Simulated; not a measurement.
Data:

```
CELL_PARAMETERS angstrom
      1.55548     0.89805     5.84952
     -1.55548     0.89805     5.84952
      0.00000    -1.79611     5.84952
ATOMIC_POSITIONS crystal
  W  0.00064 0.00064 0.00064
  S  0.42362 0.42362 0.42362
  S  0.24444 0.24444 0.24444
```

All values below come from PBEsol+D3BJ with spin-orbit coupling, rigid bands (plane waves, PAW). Condition of this run: biaxial stress xx = yy = 1 GPa (compression positive) (the target of the relaxation). Cell: cell and atoms relaxed with PBEsol+d3bj, then loaded as said.

Task: What conductivity effective mass do dilute electrons have at 300 K?

Result: 0.50 (x), 0.50 (y), 0.39 (z) mₑ.

Task: What conductivity effective mass do dilute holes have at 300 K?

Result: 0.47 (x), 0.47 (y), 0.89 (z) mₑ.

Task: And the band gap?

Result: 0.55 eV at this level; semilocal functionals usually fall short of the measured gap.

Rigid bands, one relaxation time for all states, no polarons. Geometry: cell and atoms relaxed with PBEsol+D3(BJ).

PBEsol with a dispersion correction tends to overbind, so the cell can be several per cent short, in bad cases over ten, which usually narrows a gap: WS2 under load (space group R3m).
